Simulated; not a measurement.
A periodic model of amorphous Si34 on silicon (001): The frame is taken from a snapshot of dynamics held at 832 K (mean kinetic temperature of the stretch 907 K), run with the CHGNet potential and a short-range wall. The film was packed at a set density and make-up, and crystal atoms are held in the hot stages. The stretch lasted under a few ps.

```
Si
1.0
    7.73575     0.00000     0.00000
    0.00000     7.73575     0.00000
    0.00000     0.00000    24.33827
Si
66
Direct
  0.95876   0.98604   0.00853
  0.02738   0.48541   0.00594
  0.44695   0.00642   0.00259
  0.50481   0.51949   0.01191
  0.00233   0.26660   0.06904
  0.99085   0.72287   0.05972
  0.47907   0.23906   0.06222
  0.50717   0.76731   0.06662
  0.25000   0.25000   0.12470
  0.25000   0.75000   0.12470
  0.75000   0.25000   0.12470
  0.75000   0.75000   0.12470
  0.25000   0.00000   0.18089
  0.25000   0.50000   0.18089
  0.75000   0.00000   0.18089
  0.75000   0.50000   0.18089
  0.00000   0.00000   0.23708
  0.00000   0.50000   0.23708
  0.50000   0.00000   0.23708
  0.50000   0.50000   0.23708
  0.00000   0.25000   0.29326
  0.00000   0.75000   0.29326
  0.50000   0.25000   0.29326
  0.50000   0.75000   0.29326
  0.24438   0.22741   0.35008
  0.26708   0.73781   0.34536
  0.77108   0.24293   0.35232
  0.73793   0.79668   0.34476
  0.22668   0.97847   0.41464
  0.25360   0.48849   0.40220
  0.76323   0.00029   0.43003
  0.75249   0.55153   0.39911
  0.58987   0.86573   0.67277
  0.44550   0.76894   0.75547
  0.17060   0.80330   0.73181
  0.96335   0.91572   0.57641
  0.47963   0.05223   0.54420
  0.51943   0.30087   0.84005
  0.98932   0.00502   0.79017
  0.76467   0.69556   0.89916
  0.15495   0.50829   0.77025
  0.99665   0.54830   0.44820
  0.59589   0.60212   0.81614
  0.18791   0.98022   0.94952
  0.24577   0.37761   0.86484
  0.68494   0.97834   0.95365
  0.90673   0.69885   0.79474
  0.05585   0.15070   0.86791
  0.48755   0.60195   0.44976
  0.76872   0.46755   0.95920
  0.77381   0.48207   0.58990
  0.39788   0.82007   0.60541
  0.04522   0.78096   0.86841
  0.49129   0.89083   0.45551
  0.52902   0.15115   0.69879
  0.30162   0.30526   0.56569
  0.01644   0.25524   0.72462
  0.98878   0.84872   0.45894
  0.00064   0.63236   0.54046
  0.77209   0.28569   0.66033
  0.77509   0.13791   0.56877
  0.48763   0.53578   0.55181
  0.22039   0.57346   0.94188
  0.14949   0.94509   0.64912
  0.77535   0.23684   0.90252
  0.24562   0.25606   0.66310
```

All values below come from PBE, scalar-relativistic without spin-orbit coupling (plane waves to 420 eV, PAW). Sampling: a 2×2×1 Γ-centred mesh; Fermi-Dirac width 0.1 eV; no spin polarisation.

Q: What static pressure (without the ions' kinetic part) does the frame have on this sampling and cutoff?

A: -1.19 GPa

Q: Give the DFT forces beside those of the CHGNet potential, and the mean absolute difference of the components.

A: 
```tsv
atom	Fx	Fy	Fz	Fx CHGNet	Fy CHGNet	Fz CHGNet
Si1	-0.74	0.37	0.83	-0.40	0.28	0.59
Si2	-0.86	-0.17	0.15	-0.64	-0.12	0.22
Si3	-0.73	-0.53	1.02	-0.54	-0.32	0.68
Si4	-0.45	-1.01	-0.85	-0.45	-0.58	-0.66
Si5	-0.24	-1.86	-0.17	-0.10	-1.31	-0.21
Si6	0.39	1.58	1.72	0.18	1.08	0.91
Si7	0.85	1.53	0.43	0.51	0.95	0.26
Si8	-1.08	0.05	0.18	-0.55	-0.18	0.01
Si9	-0.12	-0.20	0.05	-0.09	-0.01	0.07
Si10	-0.30	-0.06	-1.01	-0.11	-0.06	-0.45
Si11	-0.67	0.10	-0.81	-0.38	0.02	-0.38
Si12	0.57	-0.06	-0.50	0.13	-0.07	-0.25
Si13	-0.16	0.06	-0.11	-0.08	-0.01	-0.08
Si14	0.09	0.08	-0.03	0.07	0.03	-0.04
Si15	0.24	-0.01	-0.07	0.10	0.00	-0.04
Si16	-0.37	-0.14	-0.06	-0.08	0.00	0.01
Si17	0.20	-0.12	-0.11	0.05	-0.06	-0.06
Si18	-0.12	0.14	0.01	-0.06	0.06	0.02
Si19	-0.22	0.05	-0.20	-0.04	0.11	-0.07
Si20	0.13	-0.05	0.12	0.05	-0.10	-0.01
Si21	0.46	-0.29	-0.30	0.29	-0.16	-0.19
Si22	0.12	0.30	0.03	0.06	0.18	-0.07
Si23	0.60	-0.55	0.82	0.34	-0.24	0.40
Si24	0.49	0.29	-1.58	0.28	0.18	-0.97
Si25	0.51	0.01	0.59	0.26	0.13	0.28
Si26	-2.50	0.57	1.23	-1.43	0.19	0.63
Si27	-1.78	0.79	1.17	-1.07	0.43	0.78
Si28	1.65	0.02	0.88	1.01	0.09	0.44
Si29	0.83	-0.26	-1.43	0.54	-0.19	-0.71
Si30	-0.14	0.09	-0.40	-0.12	0.14	-0.16
Si31	-1.41	1.06	-2.48	-1.11	0.73	-1.67
Si32	-1.28	-1.72	-0.62	-0.91	-1.28	-0.41
Si33	1.35	-0.43	1.34	0.33	-0.12	1.34
Si34	1.04	0.20	-0.62	1.13	0.24	-0.34
Si35	-1.29	0.41	0.95	-1.55	0.05	0.80
Si36	-0.08	-0.70	-0.69	0.45	-0.90	-0.63
Si37	0.19	-0.55	0.14	0.14	-0.30	-0.05
Si38	1.69	0.06	-1.08	1.77	0.64	-0.09
Si39	0.28	-0.78	-1.48	0.27	-0.25	-1.39
Si40	-0.71	1.79	0.18	-0.68	1.15	-0.37
Si41	-0.37	-0.35	0.43	-0.63	-0.37	0.45
Si42	0.59	0.10	0.81	0.35	-0.15	0.41
Si43	1.13	-0.49	0.69	1.22	-0.57	0.90
Si44	-0.44	-0.03	-0.99	-0.23	0.11	-0.67
Si45	-0.19	1.01	-0.50	-0.42	0.92	-0.40
Si46	2.77	-0.34	-1.37	1.94	-0.14	-1.12
Si47	-1.54	-0.67	-1.88	-1.13	-1.13	-1.69
Si48	-0.16	-0.31	1.57	-0.17	-0.31	1.32
Si49	0.95	-1.78	1.40	0.64	-1.07	1.09
Si50	-0.89	0.55	0.86	-0.54	0.38	0.58
Si51	-0.20	-0.08	-1.14	-0.48	0.19	-1.22
Si52	-0.37	-0.43	-1.48	-0.09	-0.31	-1.33
Si53	1.30	0.31	2.89	1.04	0.21	2.31
Si54	-0.36	2.45	0.76	-0.25	1.57	0.66
Si55	-0.78	0.61	0.40	-0.48	0.59	-0.16
Si56	-0.41	-0.54	0.29	-0.11	-0.70	0.45
Si57	-0.55	0.60	-0.11	-0.43	0.57	-0.17
Si58	1.12	0.47	0.64	0.94	0.17	0.89
Si59	0.08	-0.70	0.98	-0.58	-0.14	0.89
Si60	0.30	-0.34	0.50	0.38	-0.57	0.48
Si61	-1.01	1.04	0.11	-0.90	0.89	0.23
Si62	0.11	1.04	0.19	0.47	1.09	0.19
Si63	1.56	0.29	-0.32	1.19	0.10	-0.53
Si64	1.10	0.38	-0.80	0.61	0.54	-0.46
Si65	-1.10	-1.50	-0.57	-1.11	-0.99	-0.78
Si66	0.92	-1.37	-0.58	1.18	-1.30	-0.49
```
(forces in eV/Å)
Mean absolute difference 0.245 eV/Å against an r.m.s. DFT component of 0.89 eV/Å.
